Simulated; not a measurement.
System: Au vacancy in Cu3Au (Pm-3m) (neutral cell). Level of theory: PBE, PAW (plane waves to 420 eV).

Settings: 32 host sites, the relaxed PBE lattice, a 2×2×2 k-point mesh shifted by half a step, smearing 0.10 eV, spin-restricted, no image-charge correction. Static, classical nuclei. Spin-orbit coupling is left out. Forms of the defect that were not tried may lie lower. The start lies 0.33 eV above the lowest site run (PBE).

Barriers: single points on a 4×4×4 k-point mesh shifted by half a step at the bands' geometries (they differ from the bands' own by up to 0.21 eV, and are uncertain by about as much).

Relaxed starting cell (atoms counted from 1):

```yaml
crystal:
  lattice:
    - [7.56256, 0.00000, 0.00000]
    - [0.00000, 7.56256, 0.00000]
    - [0.00000, 0.00000, 7.56256]
  atoms:
    - { symbol: Cu, position: [0.00003, 0.24341, 0.24522] }
    - { symbol: Cu, position: [0.99977, 0.24369, 0.75768] }
    - { symbol: Cu, position: [0.00014, 0.75608, 0.24533] }
    - { symbol: Cu, position: [0.99972, 0.75557, 0.75741] }
    - { symbol: Cu, position: [0.49977, 0.24857, 0.25025] }
    - { symbol: Cu, position: [0.49996, 0.24878, 0.75278] }
    - { symbol: Cu, position: [0.49971, 0.75115, 0.25041] }
    - { symbol: Cu, position: [0.49996, 0.75088, 0.75258] }
    - { symbol: Cu, position: [0.24388, 0.99993, 0.24520] }
    - { symbol: Cu, position: [0.24336, 0.99968, 0.75792] }
    - { symbol: Cu, position: [0.24874, 0.49974, 0.25019] }
    - { symbol: Cu, position: [0.24870, 0.49988, 0.75270] }
    - { symbol: Cu, position: [0.75581, 0.99980, 0.24564] }
    - { symbol: Cu, position: [0.75633, 0.99969, 0.75773] }
    - { symbol: Cu, position: [0.75109, 0.49981, 0.25036] }
    - { symbol: Cu, position: [0.75108, 0.49968, 0.75262] }
    - { symbol: Cu, position: [0.24406, 0.24392, 0.00136] }
    - { symbol: Cu, position: [0.24866, 0.24866, 0.50159] }
    - { symbol: Cu, position: [0.24348, 0.75596, 0.00147] }
    - { symbol: Cu, position: [0.24867, 0.75098, 0.50140] }
    - { symbol: Cu, position: [0.75601, 0.24341, 0.00175] }
    - { symbol: Cu, position: [0.75104, 0.24856, 0.50131] }
    - { symbol: Cu, position: [0.75642, 0.75625, 0.00169] }
    - { symbol: Cu, position: [0.75102, 0.75102, 0.50124] }
    - { symbol: Au, position: [0.99996, 0.99981, 0.50152] }
    - { symbol: Au, position: [0.99975, 0.49967, 0.00153] }
    - { symbol: Au, position: [0.99989, 0.49970, 0.50135] }
    - { symbol: Au, position: [0.49991, 0.99964, 0.00127] }
    - { symbol: Au, position: [0.49975, 0.99993, 0.50180] }
    - { symbol: Au, position: [0.50012, 0.50009, 0.00157] }
    - { symbol: Au, position: [0.49988, 0.49979, 0.50145] }
```

End state 1 differs by these moves (Å; atoms that move under 0.08 Å are left out):

```json
[
 {"atom": "1", "element": "Cu", "Δx": "0.00", "Δy": "-1.84", "Δz": "-1.84"}
]
```

Question: What forward and backward barriers to end state 1 does PBE, PAW give?

Answer: forward 0.50 eV, backward 0.82 eV; at the saddle point atom 1 has neighbours 2 Au at 2.83; 4 Cu at 2.42, 2 Cu at 2.91 Å. The saddle point's order was not checked, and it lies on a symmetry element of the cell, where a band can be held.
